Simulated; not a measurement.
**Several settings converged on MoN (P6_3/mmc, 4 atoms in the cell)**

```yaml
crystal:
  lattice:
    - [2.88486, 0.00000, 0.00000]
    - [-1.44243, 2.49837, 0.00000]
    - [0.00000, 0.00000, 5.73520]
  atoms:
    - { symbol: Mo, position: [0.00000, 0.00000, 0.00000] }
    - { symbol: Mo, position: [0.00000, 0.00000, 0.50000] }
    - { symbol: N, position: [0.66667, 0.33333, 0.25000] }
    - { symbol: N, position: [0.33333, 0.66667, 0.75000] }
```

Base method: LDA (PW92), default PAW files made with PBE (plane waves).

Base settings: basis.ecutwfc = 420 eV; kpoints.mp_grid.grid = 13 13 6; hamiltonian.xc = lda; hamiltonian.pseudopotentials = {kind: paw} (the program's default PAW files); scf.occupations.method = gaussian; scf.occupations.width = 0.1 eV.

Core times come from one kind of shared machine, to one figure; runs under 30 s give none.

**Zone-centre phonons against the cutoff**

In this ladder: phonons.method = dfpt.

The mesh stays at the base's, so the ladder's end is converged at best in this setting alone.

Frequencies are those of the unrelaxed cell, without the LO-TO term of polar crystals.

Only quantities that move along the ladder and can be compared are tabulated.

```csv
basis.ecutwfc,highest zone-centre frequency (cm⁻¹),lowest optical frequency (cm⁻¹),core time / last (rough)
210 eV,531.2,106.1,0.3
250 eV,511.2,98.6,0.3
295 eV,538.3,129.2,0.5
355 eV,553.1,135.2,0.4
420 eV,552.6,134.5,0.6
505 eV,552.4,134.5,0.6
630 eV,552.4,134.5,1
```

Coarsest basis.ecutwfc that holds the highest zone-centre frequency within 1 cm⁻¹ of the last step, with all finer ones: 355 eV, at about 0.4 of the last step's time; the step before is off by 14 cm⁻¹.

Coarsest basis.ecutwfc that holds the lowest optical frequency within 10 cm⁻¹ of the last step, with all finer ones: 295 eV; the step before is off by 36 cm⁻¹.

**Zone-centre phonons against the mesh**

In this ladder: phonons.method = dfpt.

Frequencies are those of the unrelaxed cell, without the LO-TO term of polar crystals.

Only quantities that move along the ladder and can be compared are tabulated.

| kpoints.mp_grid.grid | highest zone-centre frequency (cm⁻¹) | lowest optical frequency (cm⁻¹) | core time / last (rough) |
|---|---|---|---|
| 4 4 2 | 513.1 | 150.3 | – |
| 5 5 3 | 532.9 | 59.6 | – |
| 7 7 3 | 542.0 | 141.7 | – |
| 8 8 4 | 559.8 | 134.3 | – |
| 10 10 5 | 544.1 | 133.9 | 0.04 |
| 12 12 6 | 560.2 | 129.7 | 0.06 |
| 15 15 7 | 552.8 | 135.8 | 0.1 |
| 19 19 9 | 558.0 | 135.2 | 0.4 |
| 24 24 11 | 556.9 | 134.5 | 1 |

Coarsest kpoints.mp_grid.grid that holds the highest zone-centre frequency within 5 cm⁻¹ of the last step, with all finer ones: 12 12 6, at about 0.06 of the last step's time; the step before is off by 13 cm⁻¹.

Coarsest kpoints.mp_grid.grid that holds the lowest optical frequency within 10 cm⁻¹ of the last step, with all finer ones: 7 7 3; the step before is off by 75 cm⁻¹.

**The force threshold of a relaxation**

On MoN (P3m1, 4 atoms in the cell): one atom moved by 0.15 angstrom.

In this ladder: relax = atoms.

The mesh stays at the base's, so the ladder's end is converged at best in this setting alone.

Only quantities that move along the ladder and can be compared are tabulated.

```csv
relax.f_tol,largest force left (eV/Å),relaxation steps
0.2 eV/Å,0.0092,3
0.1 eV/Å,0.0087,3
0.05 eV/Å,0.0084,4
0.03 eV/Å,0.0083,4
0.02 eV/Å,0.0082,4
0.01 eV/Å,0.0081,4
0.005 eV/Å,0.0002,5
0.002 eV/Å,0.0002,5
0.001 eV/Å,0.0002,6
```

Coarsest relax.f_tol that holds the largest force left within 0.005 eV/Å of the last step, with all finer ones: 0.005 eV/Å; the step before is off by 0.0080 eV/Å.

On the base run: the starting cell comes from a database of computed structures (which also holds hypothetical and non-ambient phases and stackings), without a prior relaxation at this level. Its lattice was rescaled by up to half a per cent. Spin polarisation is off. In the base run, with a pressure of about -25 GPa the cell is away from its equilibrium volume at this level.

Left out of this page: 1 run of the series stopped by limits of time or memory.

Keys are those of the program.
